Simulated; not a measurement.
```
CELL_PARAMETERS angstrom
      3.28933     0.00000     0.00000
      0.00000     3.28933     0.00000
      0.00000     0.00000    43.06470
ATOMIC_POSITIONS crystal
  Lu 0.00000 0.00000 0.00085
  N  0.50000 0.50000 0.99999
  Lu 0.50000 0.50000 0.05652
  N  0.00000 0.00000 0.05626
  Lu 0.00000 0.00000 0.11230
  N  0.50000 0.50000 0.11196
  Lu 0.50000 0.50000 0.16809
  N  0.00000 0.00000 0.16785
  Lu 0.00000 0.00000 0.22390
  N  0.50000 0.50000 0.22373
  Lu 0.50000 0.50000 0.27973
  N  0.00000 0.00000 0.27962
  Lu 0.00000 0.00000 0.33557
  N  0.50000 0.50000 0.33552
  Lu 0.50000 0.50000 0.39141
  N  0.00000 0.00000 0.39141
  Lu 0.00000 0.00000 0.44725
  N  0.50000 0.50000 0.44730
  Lu 0.50000 0.50000 0.50309
  N  0.00000 0.00000 0.50320
  Lu 0.00000 0.00000 0.55892
  N  0.50000 0.50000 0.55909
  Lu 0.50000 0.50000 0.61473
  N  0.00000 0.00000 0.61497
  Lu 0.00000 0.00000 0.67052
  N  0.50000 0.50000 0.67086
  Lu 0.50000 0.50000 0.72630
  N  0.00000 0.00000 0.72657
  Lu 0.00000 0.00000 0.78197
  N  0.50000 0.50000 0.78283
  Hf 0.50000 0.50000 0.83713
  C  0.00000 0.00000 0.83757
  Hf 0.00000 0.00000 0.89141
  C  0.50000 0.50000 0.89141
  Hf 0.50000 0.50000 0.94569
  C  0.00000 0.00000 0.94525
```

Calculation: PBE (plane waves to 420 eV, PAW). No spin–orbit coupling. Its k-point mesh 11×11×1, Fermi–Dirac width 0.05 eV.

### Question
This cell holds two materials in layers. Name them, and give its main results.

### Answer
A (001) superlattice of 15 layers of LuN and 3 of HfC (both in the rock salt type), in-plane lattice that of HfC; the cell holds Lu15N15Hf3C3.
| Item | Result |
|---|---|
| strain of bulk LuN held on this lattice, in plane and along the normal | -2.31 %, then +1.04 % |
